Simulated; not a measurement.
2 layers of SnSe2, started at antiparallel, no shift (SnSe2 octahedral (1T); facing Se atop Se, which symmetry holds and which is mostly a maximum against sliding)

Values marked by level come from PBE+D3(BJ) (plane waves to 420 eV, PAW); PBE+D3(BJ) with spin-orbit coupling (plane waves to 420 eV, PAW); HSE06 (plane waves to 420 eV, PAW). Geometries and values that name no level are of the first. Values not marked SOC have no spin–orbit coupling. Its k-point mesh 9×9×1, Fermi–Dirac width 0.01 eV. HSE06 ran on meshes of its own (9×9×1); its edges and gaps are taken over the mesh and over extra points off it, mostly where PBE has its edges. A dipole correction is on.

- gap between facing atomic planes: 3.74 Å
- step of the vacuum level across the stack (top less bottom): 0.00 eV
- interaction energy of the frozen layers: -12.5 meV/Å²
- interaction energy without the D3 term at this geometry: +1.9 meV/Å²
- PBE gap over the mesh and listed points off it: 0.62 eV, indirect (lowest direct gap 0.97 eV)
- valence and conduction edges under the vacuum level of the lower face: 5.94 and 5.32 eV
- HSE06 gap at the same geometry: 1.24 eV
- PBE+SOC gap at the same geometry: 0.58 eV

```
CELL_PARAMETERS angstrom
      3.82388     0.00000     0.00000
     -1.91194     3.31158     0.00000
      0.00000     0.00000    27.46000
ATOMIC_POSITIONS crystal
  Se 0.66667 0.33333 0.31526
  Sn 0.00000 0.00000 0.37357
  Se 0.33333 0.66667 0.43185
  Se 0.33333 0.66667 0.56815
  Sn 0.00000 0.00000 0.62643
  Se 0.66667 0.33333 0.68474
```
